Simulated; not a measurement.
Start of a relaxation of (ZnSe)7/(HgS)7 zinc blende (110) superlattice on Ge (HgS held in this type, which need not be the stable form) (the substrate's cell is 0.3 % off cubic on its mesh, so the two in-plane strains differ):

```xyz
28
Lattice="4.0776 0.0000 0.0000 0.0000 5.7506 0.0000 0.0000 0.0000 29.5123" Properties=species:S:1:pos:R:3 pbc="T T T"
Zn     0.0000     0.0000     0.0000
Se     2.0388     1.4377     0.0000
Zn     2.0388     2.8753     2.0268
Se     0.0000     4.3130     2.0268
Zn     0.0000     0.0000     4.0536
Se     2.0388     1.4377     4.0536
Zn     2.0388     2.8753     6.0804
Se     0.0000     4.3130     6.0804
Zn     0.0000     0.0000     8.1072
Se     2.0388     1.4377     8.1072
Zn     2.0388     2.8753    10.1339
Se     0.0000     4.3130    10.1339
Zn     0.0000     0.0000    12.1607
Se     2.0388     1.4377    12.1607
Hg     2.0388     2.8753    14.2688
S      0.0000     4.3130    14.2688
Hg     0.0000     0.0000    16.4580
S      2.0388     1.4377    16.4580
Hg     2.0388     2.8753    18.6473
S      0.0000     4.3130    18.6473
Hg     0.0000     0.0000    20.8365
S      2.0388     1.4377    20.8365
Hg     2.0388     2.8753    23.0258
S      0.0000     4.3130    23.0258
Hg     0.0000     0.0000    25.2150
S      2.0388     1.4377    25.2150
Hg     2.0388     2.8753    27.4043
S      0.0000     4.3130    27.4043
```

All values below come from PBE (plane waves to 420 eV, PAW). Spin–orbit coupling is left out. Its k-point mesh 8×6×1, Fermi–Dirac width 0.01 eV.

Held fixed: cell quantities a, b, angles; free forces relaxed under 0.02 eV/Å.

Task: What does it relax into, and how much energy is released?

Result: The energy falls by 0.470 eV, and the end has space group Pmm2, which the start had and the run cannot lower.

```xyz
28
Lattice="4.0776 0.0000 0.0000 0.0000 5.7506 0.0000 0.0000 0.0000 29.4874" Properties=species:S:1:pos:R:3 pbc="T T T"
Zn     0.0000    -0.0926    -0.0257
Se     2.0388     1.3135     0.0718
Zn     2.0388     2.7899     2.0583
Se     0.0000     4.2129     2.0127
Zn     0.0000    -0.0983     4.0443
Se     2.0388     1.3311     4.0626
Zn     2.0388     2.7811     6.0752
Se     0.0000     4.2112     6.0752
Zn     0.0000    -0.0983     8.1062
Se     2.0388     1.3311     8.0878
Zn     2.0388     2.7899    10.0921
Se     0.0000     4.2129    10.1378
Zn     0.0000    -0.0926    12.1761
Se     2.0388     1.3135    12.0786
Hg     2.0388     2.8953    14.2200
S      0.0000     4.4685    14.1899
Hg     0.0000     0.0494    16.3965
S      2.0388     1.6020    16.4386
Hg     2.0388     2.9258    18.6348
S      0.0000     4.4826    18.6085
Hg     0.0000     0.0336    20.8189
S      2.0388     1.5960    20.8189
Hg     2.0388     2.9258    23.0030
S      0.0000     4.4826    23.0293
Hg     0.0000     0.0494    25.2413
S      2.0388     1.6020    25.1992
Hg     2.0388     2.8953    27.4178
S      0.0000     4.4685    27.4479
```
